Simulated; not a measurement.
Os, response to strain

Start from Os in the hcp (Mg type) structure (space group P6_3/mmc, No. 194; relaxed with 0.1 eV smearing).

```
Os
1.0
    2.73795     0.00000     0.00000
   -1.36898     2.37114     0.00000
    0.00000     0.00000     4.31842
Os
2
Cartesian
  0.00000   1.58076   3.23882
  1.36898   0.79038   1.07961
```

Cartesian axes are those of the cell as printed.

Strains are applied to the cell and any free atomic positions relax; under biaxial strain the out-of-plane vector relaxes too; under stress the whole cell relaxes.

Level of theory: DFT with r2SCAN, PAW potentials and a 500 eV plane-wave cutoff, without spin-orbit coupling.

Notes on the quantities. pressure: mean of the normal stresses, compression positive.

| case | pressure | volume per atom | space group |
|---|---|---|---|
| base | 0.0 GPa | 14.02 Å³ | P6_3/mmc (No. 194) |
| biaxial strain −0.43 %, plane normal [001], relaxed out of plane | 2.6 GPa | 13.93 Å³ | P6_3/mmc (No. 194) |
| biaxial strain +0.43 %, plane normal [001], relaxed out of plane | -2.5 GPa | 14.11 Å³ | P6_3/mmc (No. 194) |
| biaxial strain +2.97 %, plane normal [001], relaxed out of plane | -14.6 GPa | 14.62 Å³ | P6_3/mmc (No. 194) |
| isotropic strain −1.52 % | [?] | 13.39 Å³ | P6_3/mmc (No. 194) |
| uniaxial strain ε_yy = −1.02 % | 4.4 GPa | 13.87 Å³ | Cmcm (No. 63) |
| uniaxial stress, 3 GPa compression along x | – | 13.98 Å³ | Cmcm (No. 63) |
| uniaxial stress, 2 GPa compression along z | – | 14.00 Å³ | P6_3/mmc (No. 194) |
| tensor shear ε_xy = −3.33 % | 1.8 GPa | 14.00 Å³ | P2_1/m (No. 11) |
| tensor shear ε_xz = −3.95 % | 2.6 GPa | 14.00 Å³ | C2/c (No. 15) |

Q: Complete the table.

A: 
- isotropic strain −1.52 %, pressure: 21.9 GPa

Stability under load was not tested beyond the relaxation. All final runs are without spin polarisation.
